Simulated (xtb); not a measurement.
xtb 6.7.1, GFN1-xTB: Hf(OMe)(Me)(Cp)2 (C[O][Hf+2][CH3].c1cc[cH-]c1.c1cc[cH-]c1), 30 atoms. The geometry is a generated start, not checked to be a minimum at this level.

| Quantity | Result |
|---|---|
| run flags | --grad |
| method | GFN1-xTB |
| --acc | 1 (default) |
| --etemp (K) | 300 (default) |
| basis functions | 94 |
| valence electrons | 74 |

```xyz
30

Hf     0.3026     0.0890     0.0993
O      0.8991     0.4094    -1.6689
C      0.1582     0.2955    -2.8405
H     -0.6996     0.9866    -2.8541
H      0.7979     0.5455    -3.6972
H     -0.2152    -0.7299    -2.9933
C      2.2411     0.5213     1.0238
H      2.2968     0.2482     2.0853
H      2.5178     1.5787     0.9561
H      3.0392    -0.0299     0.5136
C     -0.9497    -1.9150     0.9545
C      0.3445    -2.1220     1.4686
C      1.2060    -2.3849     0.3839
C      0.4547    -2.3278    -0.7975
C     -0.8819    -2.0125    -0.4580
H     -1.8574    -1.8968     1.5397
H      0.5964    -2.2264     2.5139
H      2.2403    -2.6833     0.4584
H      0.8172    -2.5884    -1.7809
H     -1.7348    -2.0639    -1.1246
C     -1.8466     1.3534    -0.2453
C     -0.8615     2.3505    -0.4164
C     -0.2168     2.5456     0.8131
C     -0.8041     1.6797     1.7628
C     -1.8297     0.9625     1.1140
H     -2.6155     1.0923    -0.9623
H     -0.6990     2.9382    -1.3076
H      0.5172     3.3084     1.0247
H     -0.6238     1.6975     2.8285
H     -2.5934     0.3782     1.6064
```

Charge 0 and multiplicity 1 are set for this test and not shown to be the ground state.

One run each on 1 thread. Values of broydamp tried: 0.02, 0.05, 0.1, 0.2, 0.4 (default), 0.6, 0.8, 1.

Problem. Predict the course of the SCC iterations along this series.

Solution. Fewest SCC iterations, within one of each other: 0.4 (default) with 12, 0.6 with 12. The count rises to 19 at 0.02. All converge to one solution.

```tsv
broydamp	SCC iterations	end
0.02	19	same solution
0.05	18	same solution
0.1	16	same solution
0.2	14	same solution
0.4 (default)	12	same solution
0.6	12	same solution
0.8	14	same solution
1	15	same solution
```
